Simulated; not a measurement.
Here is the system:

```yaml
crystal:
  lattice:
    - [3.83113, -0.03525, -0.03525]
    - [-0.03525, 3.83113, -0.03525]
    - [-0.03525, -0.03525, 3.83113]
  atoms:
    - { symbol: Tl, position: [0.00000, 0.00000, 0.00000] }
    - { symbol: Br, position: [0.50000, 0.50000, 0.50000] }
```

Calculation: PBEsol+D3BJ with spin-orbit coupling, rigid bands (plane waves, PAW). Condition of this run: uniaxial stress along [111] of 1 GPa (compression positive) (the target of the relaxation). Cell: cell and atoms relaxed with PBEsol+d3bj, then loaded as said.

### Question
Predict the hole conductivity mass (n e² τ/σ_xx) at 300 K, with σ_xx taken along the Cartesian x axis. Is it the same along [111] and across it?

### Answer
0.28 mₑ from σ_xx, and the same from σ_yy and σ_zz. It isn't isotropic: the load makes holes lighter along [111] than across it, which shows in the off-diagonal elements of σ.

### Question
Predict the electron conductivity mass (n e² τ/σ) at 300 K, by direction if it differs.

### Answer
0.27 mₑ.

### Question
And the band gap?

### Answer
0.56 eV at this level; semilocal functionals usually fall short of the measured gap.

Rigid bands, one relaxation time for all states, no polarons. Geometry: cell and atoms relaxed with PBEsol+D3(BJ).

PBEsol with a dispersion correction tends to overbind, so the cell can be several per cent short, in bad cases over ten, which usually narrows a gap: TlBr under load (space group R-3m).
